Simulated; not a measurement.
Zinc-blende ZnO (metastable phase), treated with PBEsol (PAW).

Run with plane-wave cutoff 520 eV, 12×12×12 k mesh, Fermi–Dirac smearing 0.01 eV, scalar-relativistic PAW data made under PBE.

Energies at three volumes about the minimum:

```csv
V (Å³/atom),E − E_lowest (meV/atom)
11.527,2.22
11.762,0.00
11.997,2.06
```

**Question.** Fit a parabola by hand: where is the minimum, what lattice constant follows, and what is the bulk modulus?

**Answer.** Slopes: (0.00 − 2.22)/(11.762 − 11.527) = -9.447 and (2.06 − 0.00)/(11.997 − 11.762) = 8.766 meV/Å³. Curvature E″ = 2 × (8.766 − (-9.447))/(11.997 − 11.527) = 77.502 meV/Å⁶. From the middle of the first interval, the slope vanishes at V0 = 11.6445 − (-9.447)/77.502 = 11.766 Å³/atom. B = V0 E″ = 11.766 × 77.502 meV/Å³ × 0.1602 GPa per meV/Å³ = 146 GPa. With 8 atoms in the cube, a = (8 × 11.766)^(1/3) = 4.549 Å. The full Birch–Murnaghan fit to all volumes gives V0 = 11.762 Å³/atom and B0 = 145 GPa.

Note: the relaxation could not lower the start's symmetry, so the cell can be a saddle point above a distorted one.

The program is a first-principles code.
